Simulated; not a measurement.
Consider InAs in the zinc blende structure (space group F-43m, No. 216).

```yaml
crystal:
  lattice:
    - [0.00000, 3.05478, 3.05478]
    - [3.05478, 0.00000, 3.05478]
    - [3.05478, 3.05478, 0.00000]
  atoms:
    - { symbol: In, position: [0.00000, 0.00000, 0.00000] }
    - { symbol: As, position: [0.25000, 0.25000, 0.25000] }
```

Cartesian axes are those of the cell as printed.

All numbers come from Kohn–Sham DFT with the r2SCAN functional, run with PAW and 500 eV plane waves, no SOC.

Strains are applied to the cell and any free atomic positions relax; under biaxial strain the out-of-plane vector relaxes too.

One change was made to it. Results:

The gap character remains direct at Γ; the energy rises by 1.4 meV/atom.

**Question.** What was done to the base?
(A) biaxial strain −1.00 %, plane normal [001], relaxed out of plane
(B) biaxial strain −3.00 %, plane normal [001], relaxed out of plane
(C) biaxial strain −2.00 %, plane normal [001], relaxed out of plane
(D) biaxial strain −1.50 %, plane normal [001], relaxed out of plane
(E) biaxial strain −2.50 %, plane normal [001], relaxed out of plane

**Answer.** A, biaxial strain −1.00 %, plane normal [001], relaxed out of plane. For comparison, the energy relative to the base in the other runs: biaxial strain −2.00 %, plane normal [001], relaxed out of plane gives +5.8 meV/atom; biaxial strain −2.50 %, plane normal [001], relaxed out of plane gives +9.2 meV/atom; biaxial strain −3.00 %, plane normal [001], relaxed out of plane gives +13 meV/atom; biaxial strain −1.50 %, plane normal [001], relaxed out of plane gives +3.2 meV/atom.

Gaps are Kohn–Sham eigenvalue differences; semilocal functionals usually give less than the measured gap. No phonon test of stability was made. Labels are those of the standard path for the cell's own space group.
